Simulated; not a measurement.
Au: alloy series

The reference is Au in the fcc (Cu type) structure (space group Fm-3m, No. 225; a = 4.083 Å).

The other end (x = 1) is Cu in the fcc (Cu type) structure (space group Fm-3m, No. 225): 11.32 Å³/atom, gap zero.

Cu replaces a fraction x of Au; each row is one arrangement (x, atoms in the cell, starting space group or random), fully relaxed.

Levels (PAW): PBEsol (420 eV, scalar-relativistic without spin-orbit coupling); r2SCAN (500 eV, no spin-orbit coupling).

Pressures by level, all at the geometries relaxed with PBEsol:

```
case                             PBEsol   r2SCAN
------------------------------  -------  -------
base                            0.0 GPa  5.1 GPa
x(Cu) = 0.25, 4 atoms, C2/m     0.0 GPa  4.5 GPa
x(Cu) = 0.333, 3 atoms, I4/mmm  0.0 GPa  4.3 GPa
x(Cu) = 0.5, 4 atoms, I4_1/amd  0.0 GPa  3.7 GPa
x(Cu) = 0.75, 4 atoms, Pm-3m    0.0 GPa  2.9 GPa
```

Single points use the geometry relaxed with PBEsol. Their cutoffs differ, which shifts pressures a little. These are small ordered cells, not random alloys; other orderings at the same x differ. Whether these cells are dynamically stable was not tested. All final runs are without spin polarisation.
